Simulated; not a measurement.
# PbS, response to strain

Take PbS in the rock salt structure (space group Fm-3m, No. 225; a = 6.009 Å) as the base. Axes: x, y, z lie along the cube axes.

Strains are applied to the cell and any free atomic positions relax.

All numbers come from PBE (PAW; 420 eV plane waves; scalar-relativistic without spin-orbit coupling).

Notes on the quantities. energy relative to the base: free energy F.

```json
[
 {"case": "base", "electron mass": "0.16 mₑ (at L)", "smallest direct gap": "0.49 eV", "band gap": "0.49 eV", "energy relative to the base": "0 meV/atom", "volume per atom": "27.12 Å³"},
 {"case": "tensor shear ε_xy = +1.71 %", "electron mass": "0.19 mₑ along z, 0.14 mₑ across (at L)", "smallest direct gap": "0.46 eV", "band gap": "0.34 eV", "energy relative to the base": "+2.0 meV/atom", "volume per atom": "27.11 Å³"},
 {"case": "tensor shear ε_xy = +0.29 %", "electron mass": "–", "smallest direct gap": "0.49 eV", "band gap": "0.47 eV", "energy relative to the base": "+0.1 meV/atom", "volume per atom": "27.12 Å³"},
 {"case": "tensor shear ε_xy = +1.14 %", "electron mass": "0.18 mₑ along z, 0.15 mₑ across (at L)", "smallest direct gap": "0.47 eV", "band gap": "0.39 eV", "energy relative to the base": "+0.9 meV/atom", "volume per atom": "27.12 Å³"},
 {"case": "tensor shear ε_xy = +0.57 %", "electron mass": "0.17 mₑ along z, 0.15 mₑ across (at L)", "smallest direct gap": "0.48 eV", "band gap": "0.44 eV", "energy relative to the base": "+0.2 meV/atom", "volume per atom": "27.12 Å³"},
 {"case": "tensor shear ε_xy = +1.43 %", "electron mass": "0.18 mₑ along z, 0.15 mₑ across (at L)", "smallest direct gap": "0.47 eV", "band gap": "0.36 eV", "energy relative to the base": "+1.4 meV/atom", "volume per atom": "27.11 Å³"},
 {"case": "tensor shear ε_xy = +0.86 %", "electron mass": "0.17 mₑ along z, 0.15 mₑ across (at L)", "smallest direct gap": "0.48 eV", "band gap": "0.42 eV", "energy relative to the base": "+0.5 meV/atom", "volume per atom": "27.12 Å³"},
 {"case": "tensor shear ε_xy = +2.00 %", "electron mass": "0.19 mₑ along z, 0.14 mₑ across (at L)", "smallest direct gap": "0.46 eV", "band gap": "0.31 eV", "energy relative to the base": "+2.7 meV/atom", "volume per atom": "27.11 Å³"}
]
```

With Pb present, leaving out spin-orbit coupling can change the band edges. Effective masses come from finite differences of ±0.01 Å⁻¹. Whether these cells are dynamically stable was not tested.
